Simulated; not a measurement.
## F on the 1x1 (0001) surface of corundum (cut with top plane Al), one in a 1x1 cell, started at the site 'hollow Al-O-O-O over O at depth 2.3 Å'

Host crystal: corundum, with a band gap (PBE, scalar-relativistic without spin-orbit coupling).

The numbers are results of r2SCAN, at the PBE geometry (plane waves to 500 eV, PAW), not measurements.

Slab: 21 atoms, 6.7 Å thick at the start under the adsorbate (thin: gaps and levels are the slab's own); k 6x6x1, smearing 0.01 eV, dipole-corrected; single point; no symmetry held, on the structure that PBE left; spin-polarised, ending with about 1.0 μB a cell, a value that depends on the mesh; orders that need a larger cell were not tried, no spin-orbit, no U, no dispersion correction. The slab shows no gap over 0.04 eV on its mesh. The program's check for a lower electronic state was not made. At the end it is bonded to Al. In PBE it is, or lies within 0.03 eV of, the lowest of the starts that converged; the order may differ at this level.

```yaml
adsorption energy against ½ F2(g) at the same level: -2.21 eV
work_function_of_the_top_face: 10.29 eV
change_of_the_step_from_the_bottom_to_the_top_vacuum_level_against_the_clean_slab: 3.73 eV
height of the binding atom over the mean of the host atoms within 0.3 Å of the top one: 1.649 Å
nearest_host_atoms_of_the_binding_atom: Al at 1.65 Å, O at 2.92 Å, O at 2.92 Å
caution: the clean host was not checked against rearrangement in a larger or rattled cell
note: in the relaxation the adsorbate left its starting site by 1.6 Å
cost: around 9 core-minutes (rough)
```

A negative adsorption energy means that the adsorbate is more stable on the surface than in its reference.
